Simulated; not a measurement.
rock-salt YP (0 0 1) on zinc-blende GaSb (0 0 1) (film strained to the substrate, started from cuts of the bulks and a machine-learned relaxation; slabs Ga24Sb20 and P20Y20, which can lie off the formulas)

A periodic stack without vacuum, rock-salt YP (0 0 1) on zinc-blende GaSb (0 0 1) (film strained to the substrate, started from cuts of the bulks and a machine-learned relaxation; slabs Ga24Sb20 and P20Y20, which can lie off the formulas): substrate slab Ga24Sb20, film P20Y20, surface cells [[2, 0], [2, 2]] and [[-3, -1], [-1, -2]], film strained by -2.0 and -2.0 %, outermost planes Ga/Ga and PY/PY as cut, which need not be the usual terminations and can put a slab off its formula.

The start was prepared with a machine-learned potential, and the result is one local minimum, with the in-plane cell held and forces under 0.04 eV/Å; the film can end far from its bulk form.

Computed with PBE (plane waves to 420 eV, PAW). Scalar-relativistic, without spin–orbit coupling; the runs are not spin-polarised. Its k-point mesh 3×3×1, Fermi–Dirac width 0.05 eV.

The interface area is 77.2 Å². The period is 28.37 Å and the heights between the nearest atoms of the two slabs at the two interfaces is 2.13 and 2.13 Å. The Ga–Y contacts across the interfaces within 1.22 times the sum of covalent radii is 16, mean 3.44 Å and the Ga–P contacts across the interfaces within 1.22 times the sum of covalent radii is 8, mean 2.52 Å. The Sb–Y contacts across the interfaces within 1.22 times the sum of covalent radii is 4, mean 3.69 Å.

```
CELL_PARAMETERS angstrom
      8.78604     0.00021    -0.06468
     -0.00105     8.78319    -0.25022
     -0.21670     2.11227    28.32314
ATOMIC_POSITIONS crystal
  Ga 0.97713 0.93310 0.14977
  Ga 0.47612 0.93211 0.14346
  Ga 0.97773 0.42997 0.14965
  Ga 0.47590 0.43043 0.13808
  Ga 0.77233 0.12543 0.04600
  Ga 0.23783 0.04598 0.04270
  Ga 0.70398 0.84295 0.04258
  Ga 0.16911 0.76276 0.04659
  Ga 0.98819 0.89037 0.36182
  Ga 0.49065 0.89726 0.36587
  Ga 0.98476 0.39852 0.36449
  Ga 0.48711 0.40630 0.36461
  Ga 0.72399 0.16358 0.25635
  Ga 0.23289 0.16689 0.25551
  Ga 0.73179 0.66187 0.25262
  Ga 0.24017 0.66508 0.25492
  Ga 0.06607 0.91631 0.57299
  Ga 0.34942 0.84785 0.57615
  Ga 0.14681 0.38248 0.57668
  Ga 0.42948 0.31425 0.57259
  Ga 0.74368 0.13186 0.46985
  Ga 0.24150 0.13149 0.46895
  Ga 0.74350 0.63145 0.48061
  Ga 0.24137 0.63105 0.47580
  Sb 0.01549 0.18957 0.09457
  Sb 0.48846 0.18193 0.08266
  Sb 0.93168 0.68927 0.09608
  Sb 0.45730 0.69723 0.08348
  Sb 0.98128 0.15593 0.30955
  Sb 0.48217 0.15880 0.31232
  Sb 0.98568 0.65033 0.30679
  Sb 0.49058 0.65985 0.30946
  Sb 0.23426 0.92365 0.20129
  Sb 0.72436 0.92479 0.20092
  Sb 0.23932 0.42540 0.19926
  Sb 0.72016 0.41613 0.19872
  Sb 0.99592 0.16474 0.52421
  Sb 0.49458 0.08124 0.52333
  Sb 0.00276 0.63663 0.53632
  Sb 0.48804 0.60574 0.53565
  Sb 0.23780 0.88362 0.41769
  Sb 0.74711 0.88130 0.41978
  Sb 0.23917 0.39518 0.41813
  Sb 0.73706 0.39827 0.42034
  P  0.45557 0.48601 0.76021
  P  0.05677 0.68597 0.76047
  P  0.25585 0.08647 0.75886
  P  0.85500 0.28419 0.75888
  P  0.65731 0.88783 0.75777
  P  0.35541 0.80174 0.66137
  P  0.95350 0.99722 0.65196
  P  0.14722 0.39936 0.66192
  P  0.75126 0.60101 0.65721
  P  0.54858 0.20701 0.65164
  P  0.46612 0.45557 0.96237
  P  0.07093 0.65788 0.96759
  P  0.26445 0.06063 0.95751
  P  0.86115 0.25232 0.96677
  P  0.66718 0.85239 0.95731
  P  0.36139 0.77181 0.85978
  P  0.96116 0.97098 0.85902
  P  0.15880 0.37158 0.86139
  P  0.76274 0.56983 0.86050
  P  0.56054 0.17067 0.85855
  Y  0.35753 0.78628 0.76102
  Y  0.95686 0.98447 0.75916
  Y  0.15462 0.38545 0.76171
  Y  0.75639 0.58565 0.75998
  Y  0.55530 0.18783 0.75924
  Y  0.45495 0.50578 0.66322
  Y  0.04789 0.69466 0.66331
  Y  0.25168 0.10074 0.66255
  Y  0.84863 0.30230 0.66181
  Y  0.65419 0.89872 0.66111
  Y  0.37160 0.75309 0.95658
  Y  0.96533 0.95684 0.95558
  Y  0.16710 0.35918 0.95812
  Y  0.76416 0.55364 0.95741
  Y  0.56030 0.16009 0.95566
  Y  0.46105 0.47113 0.85978
  Y  0.06247 0.67161 0.85983
  Y  0.26031 0.07243 0.85806
  Y  0.85885 0.27004 0.85910
  Y  0.66181 0.87032 0.85742
```
